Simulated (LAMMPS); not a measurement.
One dislocation with several potentials (radii follow their cost): a straight <100>{110} edge dislocation in Fe (bcc), in a cylinder whose rim holds the anisotropic elastic field.

Models:
- EAM-type Fe_mm.eam.fs: classical force field (static), pair style eam/fs, file Fe_mm.eam.fs (LAMMPS); Mendelev, Han, Srolovitz, Ackland, Sun and Asta, Phil Mag A, 83, 3977-3994 (2003)
- EAM-type VFe_mm.eam.fs: classical force field (static), pair style eam/fs, file VFe_mm.eam.fs (LAMMPS)
- MEAM MoCoNiVFeAlCr_2nn.meam: classical force field (static), pair style meam, file MoCoNiVFeAlCr_2nn.meam (LAMMPS); Wang, J., Kwon, H., Kim, H.S. et al. A neural network model for high entropy alloy design. npj Comput Mater 9, 60 (2023).

```json
[
 {"potential": "EAM-type Fe_mm.eam.fs", "K": "115 GPa", "core energy": "0.49 eV/Å", "critical stress": "between 5390 and 6030 MPa"},
 {"potential": "EAM-type VFe_mm.eam.fs", "K": "115 GPa", "core energy": "0.49 eV/Å", "critical stress": "between 5390 and 6040 MPa"},
 {"potential": "MEAM MoCoNiVFeAlCr_2nn.meam", "K": "118 GPa", "core energy": "0.54 eV/Å", "critical stress": "-"}
]
```

Caution: a held rim pushes back on a moving core: stresses under about 20 MPa are upper bounds.
